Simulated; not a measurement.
A periodic model of amorphous carbon (C₆₄):

```xyz
64
Lattice="8.5201 0.0000 0.0000 0.0000 8.5201 0.0000 0.0000 0.0000 8.5201" Properties=species:S:1:pos:R:3 pbc="T T T"
C      5.2967     1.9966     5.3551
C      3.4941     8.1045     0.3766
C      1.0611     7.7069     4.5667
C      2.9687     1.9481     1.5191
C      7.0260     6.7948     7.8640
C      2.5588     0.6244     1.0160
C      5.4921     0.6593     4.8836
C      7.8512     4.6984     2.9788
C      4.5734     3.7973     1.5811
C      3.5828     5.7831     7.7921
C      7.3822     3.5706     5.7590
C      6.5387     2.7243     1.5068
C      4.1117     2.8089     5.5134
C      0.2943     5.7193     3.3527
C      5.6079     7.0415     7.9027
C      3.6914     4.6809     2.0894
C      2.2773     4.3990     1.9463
C      7.5380     1.2976     5.4382
C      3.2150     4.4391     7.2507
C      1.6404     5.4509     2.9241
C      4.9612     8.1075     0.1287
C      2.9023     6.8179     0.0245
C      2.0700     3.7791     7.8272
C      0.4381     3.1139     5.8011
C      0.1808     4.9706     7.4915
C      7.0840     7.4936     4.3048
C      2.8534     2.3064     5.0816
C      6.4320     4.9479     2.7026
C      8.4274     3.3891     2.7307
C      8.4511     6.9552     4.0955
C      7.5070     5.6139     7.1436
C      5.4332     5.9212     3.2109
C      2.7238     6.1954     3.4414
C      2.3878     7.2676     4.2523
C      7.8756     2.4093     1.8129
C      1.7337     4.3796     0.5833
C      5.3230     4.9272     6.4702
C      7.8155     7.6892     0.0975
C      5.9278     3.9251     1.9056
C      1.5394     3.0374     4.6657
C      5.5142     1.8514     1.0161
C      0.8500     3.8519     6.9933
C      1.2602     0.5298     5.1760
C      7.2854     0.3495     0.6488
C      6.7243     4.7609     6.2946
C      4.7423     8.1065     4.3904
C      0.9105     5.3789     0.1482
C      1.5034     6.6659     0.2429
C      0.3378     1.5086     5.6520
C      6.8497     0.2390     4.8989
C      8.3568     1.1811     1.2204
C      2.1694     2.8488     2.2818
C      5.8856     0.5762     0.6153
C      0.6817     7.7502     0.3462
C      2.6225     0.8932     5.0142
C      4.1943     4.0357     6.2848
C      4.8635     6.0126     7.3110
C      4.0270     5.7018     2.9484
C      1.1790     2.9658     3.3470
C      4.2521     2.4909     1.1595
C      1.1206     0.4524     0.9319
C      3.3644     8.2508     4.5639
C      6.6593     2.4221     5.5894
C      5.7446     7.0674     3.9529
```

The numbers are results of PBE-D3(BJ), scalar-relativistic without spin-orbit coupling (plane waves to 420 eV, PAW), not measurements.

A CHGNet melt-quench gave the starting glass, which DFT then relaxed. The hot cell started wider than the set density and was brought back towards it in steps. It is the lowest in DFT energy of 2 quenches. It is a model cell: composition and starting density were chosen by hand, and all elements were melted together. The geometry includes D3(BJ) dispersion. Its density started from a set value of 2.97 and ended at 2.06 g/cm³. Cooling (nominally 410 K/ps over its main leg) ran many orders faster than in experiment, which tends to leave more defects and strain. One small periodic cell is one sample of the glass; other quenches scatter about these values. The volume was free in the relaxation, at fixed shape. Stress components on the final sampling reach 8.0 GPa. On a 2×2×2 Γ-centred mesh force components of up to 0.39 eV/Å stay, since the relaxation ran on one k-point at (1/4, 1/4, 1/4).

Bonds are counted up to C-C 1.76 Å.

**Question.** Give the coordination numbers, mean bond lengths and angles.

**Answer.** 
| Item | Result |
|---|---|
| Mean coordination of C | 3.03 (62 with 3, 2 with 4) |
| Mean C-C bond | 1.443 Å (spread 0.053 Å, 97 counted) |
| Bond angle at C | mean 118.8°, spread 10.3° |

**Question.** Which atoms depart from the most common coordination of their element?

**Answer.** C17 has 4 (C16 1.45 Å, C36 1.47 Å, C20 1.57 Å, C52 1.59 Å); C24 has 4 (C42 1.46 Å, C40 1.58 Å, C49 1.62 Å, C11 1.64 Å).
